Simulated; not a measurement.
# Hypothetical P6_3/mmc SiS2: point defects

Consider a 12-atom supercell of SiS2 in the 2H-MoS2 type structure (space group P6_3/mmc, No. 194; a = 3.224 Å, c = 12.153 Å; a hypothetical phase, not in the database extracts checked; layered, stacked along the Cartesian z axis) at its relaxed geometry.

One neutral defect a cell, atoms relaxed at fixed cell.

Method: plane-wave PAW DFT at the r2SCAN+rVV10 level (unnamed code 500 eV), scalar-relativistic without spin-orbit coupling.

| change | energy gained by relaxation | largest displacement of a host atom from its site in the perfect cell | pressure |
|---|---|---|---|
| perfect supercell | – | – | 0.0 GPa |
| Se on a S site, symmetric start | 5.82 eV | 1.87 Å | 4.5 GPa |
| H interstitial (started 2.28 Å from the nearest host atom), symmetric start | – | 1.64 Å | 5.3 GPa |
| S on a Si site (antisite), symmetric start | 0.31 eV | 0.12 Å | 0.6 GPa |
| Si on a S site (antisite), symmetric start | 4.62 eV | 1.86 Å | 4.3 GPa |
| Si vacancy, symmetric start | 2.54 eV | 0.47 Å | -0.6 GPa |

The host is itself unstable in this structure, and only its symmetry holds it there. With Se on a S site, H or Si on a S site, the symmetry is low enough for the host to rearrange, and atoms move far in both layers. The large energies and displacements in these rows therefore mostly reflect the host's collapse into another structure, not relaxation around the defect, and don't rank the defects. The cell is small, so the values are those of an ordered compound at a high defect concentration; dilute-limit values will differ. The defect started on the symmetric site and kept its symmetry, so it may sit on a saddle. All final runs are without spin polarisation.
